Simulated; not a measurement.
A structure of (Ru,Rh) alloy cell RhRu7 (hexagonal close-packed start) off equilibrium:

```yaml
crystal:
  lattice:
    - [1.36792, -7.10665, -4.32140]
    - [-1.36714, 7.10660, -4.32107]
    - [6.83653, 2.36876, 4.32063]
  atoms:
    - { symbol: Ru, position: [0.53650, 0.36813, 0.16800] }
    - { symbol: Ru, position: [0.29229, 0.50193, 0.04184] }
    - { symbol: Rh, position: [0.79064, 0.99937, 0.04195] }
    - { symbol: Ru, position: [0.28914, 0.99890, 0.54061] }
    - { symbol: Ru, position: [0.54152, 0.62571, 0.42008] }
    - { symbol: Ru, position: [0.04542, 0.12822, 0.42042] }
    - { symbol: Ru, position: [0.29034, 0.74851, 0.29125] }
    - { symbol: Ru, position: [0.79116, 0.25113, 0.28964] }
    - { symbol: Ru, position: [0.05260, 0.88287, 0.16934] }
    - { symbol: Ru, position: [0.53979, 0.12341, 0.91676] }
    - { symbol: Ru, position: [0.29236, 0.25042, 0.79017] }
    - { symbol: Ru, position: [0.53674, 0.87112, 0.66313] }
    - { symbol: Ru, position: [0.04140, 0.37767, 0.66422] }
    - { symbol: Ru, position: [0.79287, 0.50169, 0.54263] }
    - { symbol: Ru, position: [0.04313, 0.62513, 0.91480] }
    - { symbol: Ru, position: [0.78933, 0.74763, 0.78861] }
    - { symbol: Ru, position: [0.46182, 0.12550, 0.33572] }
    - { symbol: Ru, position: [0.21368, 0.25412, 0.21155] }
    - { symbol: Rh, position: [0.70969, 0.74930, 0.21118] }
    - { symbol: Ru, position: [0.21166, 0.75423, 0.70822] }
    - { symbol: Ru, position: [0.45772, 0.37503, 0.58235] }
    - { symbol: Ru, position: [0.95959, 0.87486, 0.58511] }
    - { symbol: Ru, position: [0.20510, 0.49649, 0.45663] }
    - { symbol: Ru, position: [0.70820, 0.00184, 0.45699] }
    - { symbol: Ru, position: [0.95925, 0.62345, 0.33516] }
    - { symbol: Ru, position: [0.45273, 0.87182, 0.08278] }
    - { symbol: Ru, position: [0.20841, 0.99851, 0.95863] }
    - { symbol: Ru, position: [0.45079, 0.61964, 0.82948] }
    - { symbol: Rh, position: [0.95849, 0.12585, 0.83168] }
    - { symbol: Ru, position: [0.70388, 0.24683, 0.70667] }
    - { symbol: Ru, position: [0.96312, 0.37935, 0.08433] }
    - { symbol: Rh, position: [0.71065, 0.50131, 0.96004] }
```

Computed with PBE (plane waves to 420 eV, PAW). Scalar-relativistic, without spin–orbit coupling; the runs are not spin-polarised. Its k-point mesh 5×5×5, Fermi–Dirac width 0.05 eV.

Task: What forces act on the atoms (eV/Å, in the order given), and what is the pressure?

Result: 
```json
[
 {"atom": "Ru1", "Fx": "-0.050", "Fy": "0.026", "Fz": "-0.471"},
 {"atom": "Ru2", "Fx": "0.036", "Fy": "-0.167", "Fz": "0.147"},
 {"atom": "Rh3", "Fx": "0.017", "Fy": "-0.079", "Fz": "-0.083"},
 {"atom": "Ru4", "Fx": "0.003", "Fy": "-0.046", "Fz": "-0.158"},
 {"atom": "Ru5", "Fx": "-0.158", "Fy": "-0.155", "Fz": "-0.049"},
 {"atom": "Ru6", "Fx": "-0.238", "Fy": "-0.150", "Fz": "0.108"},
 {"atom": "Ru7", "Fx": "0.127", "Fy": "0.130", "Fz": "-0.107"},
 {"atom": "Ru8", "Fx": "0.068", "Fy": "-0.068", "Fz": "0.160"},
 {"atom": "Ru9", "Fx": "-0.088", "Fy": "0.151", "Fz": "0.564"},
 {"atom": "Ru10", "Fx": "0.056", "Fy": "0.101", "Fz": "-0.085"},
 {"atom": "Ru11", "Fx": "0.149", "Fy": "-0.096", "Fz": "0.171"},
 {"atom": "Ru12", "Fx": "0.071", "Fy": "-0.045", "Fz": "-0.091"},
 {"atom": "Ru13", "Fx": "0.056", "Fy": "0.029", "Fz": "0.138"},
 {"atom": "Ru14", "Fx": "-0.036", "Fy": "-0.064", "Fz": "0.106"},
 {"atom": "Ru15", "Fx": "0.018", "Fy": "0.155", "Fz": "0.078"},
 {"atom": "Ru16", "Fx": "0.201", "Fy": "0.075", "Fz": "-0.082"},
 {"atom": "Ru17", "Fx": "-0.014", "Fy": "0.045", "Fz": "0.078"},
 {"atom": "Ru18", "Fx": "-0.127", "Fy": "0.249", "Fz": "0.133"},
 {"atom": "Rh19", "Fx": "-0.101", "Fy": "0.023", "Fz": "0.051"},
 {"atom": "Ru20", "Fx": "-0.058", "Fy": "-0.144", "Fz": "0.425"},
 {"atom": "Ru21", "Fx": "0.102", "Fy": "-0.158", "Fz": "0.024"},
 {"atom": "Ru22", "Fx": "-0.039", "Fy": "0.138", "Fz": "-0.056"},
 {"atom": "Ru23", "Fx": "0.094", "Fy": "0.209", "Fz": "-0.260"},
 {"atom": "Ru24", "Fx": "0.060", "Fy": "-0.026", "Fz": "0.115"},
 {"atom": "Ru25", "Fx": "-0.103", "Fy": "0.110", "Fz": "-0.137"},
 {"atom": "Ru26", "Fx": "0.104", "Fy": "-0.075", "Fz": "-0.328"},
 {"atom": "Ru27", "Fx": "-0.238", "Fy": "-0.064", "Fz": "-0.087"},
 {"atom": "Ru28", "Fx": "0.189", "Fy": "-0.003", "Fz": "-0.360"},
 {"atom": "Rh29", "Fx": "0.043", "Fy": "0.028", "Fz": "0.000"},
 {"atom": "Ru30", "Fx": "0.088", "Fy": "-0.087", "Fz": "-0.277"},
 {"atom": "Ru31", "Fx": "-0.152", "Fy": "-0.074", "Fz": "0.274"},
 {"atom": "Rh32", "Fx": "-0.079", "Fy": "0.032", "Fz": "0.059"}
]
```

Pressure: -4.08 GPa.
